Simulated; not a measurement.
Reference: V2AlC (P6_3/mmc), PBEsol, DFPT electron-phonon coupling, linearised Boltzmann equation (plane waves, PAW, scalar-relativistic); geometry: relaxed with this functional, without spin-orbit coupling.

```xyz
8
Lattice="2.8782 0.0000 0.0000 -1.4391 2.4926 0.0000 0.0000 0.0000 13.0225" Properties=species:S:1:pos:R:3 pbc="T T T"
Al     0.0000     1.6617     3.2556
Al     1.4391     0.8309     9.7669
V      0.0000     1.6617     7.6212
V      1.4391     0.8309     5.4013
V      1.4391     0.8309     1.1099
V      0.0000     1.6617    11.9126
C      0.0000     0.0000     0.0000
C      0.0000     0.0000     6.5112
```

- resistivity at 300 K: 25 μΩ·cm
- mean free path at 300 K: 8.1 nm

Question: Replace V by Cr on the same sites and relax. What happens?

Answer: Cr2AlC (P6_3/mmc): volume per atom 11.7 to 10.8 Å³; resistivity at 300 K falls (25 μΩ·cm to 17.9 μΩ·cm); mean free path at 300 K stays about the same (8.1 nm to 7.3 nm).

Moves up to 12 % count as about the same. Metals; harmonic phonons alone scatter; means over directions. The mean free path is weighted by the current that each state carries. Halving the electron mesh moves these values by up to 8 %; q meshes are mostly untested. Spin-orbit coupling is left out.

Computed structure with no diffraction record at hand here (it may be known, metastable or hypothetical): Cr2AlC (P6_3/mmc), V2AlC (P6_3/mmc). Treated as nonmagnetic (a ferromagnetic start lost its moment, other orders weren't tried): Cr2AlC (P6_3/mmc), V2AlC (P6_3/mmc).
